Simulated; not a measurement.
Take MgSe in the rock salt structure (space group Fm-3m, No. 225) as the base.

```xyz
2
Lattice="0.0000 2.7540 2.7540 2.7540 0.0000 2.7540 2.7540 2.7540 0.0000" Properties=species:S:1:pos:R:3 pbc="T T T"
Mg     0.0000     0.0000     0.0000
Se     2.7540     2.7540     2.7540
```

Cartesian axes are those of the cell as printed.

Level of theory: PBE, PAW, cutoff 420 eV, no SOC.

The change: the cell is stretched by 0.50 % along z with no lateral relaxation; the atoms relax in the strained cell.

Question: Predict the stress tensor and what it implies for the stiffness.

Answer: Stress of the strained cell less that of the base (GPa, compression positive):
```
  -0.17    0.00    0.00
   0.00   -0.17    0.00
   0.00    0.00   -0.55
```

Then −Δσ_ii/ε with ε = 0.0050 gives relaxed-ion elastic constants: C33 ≈ 111 GPa.

Whether these cells are dynamically stable was not tested.
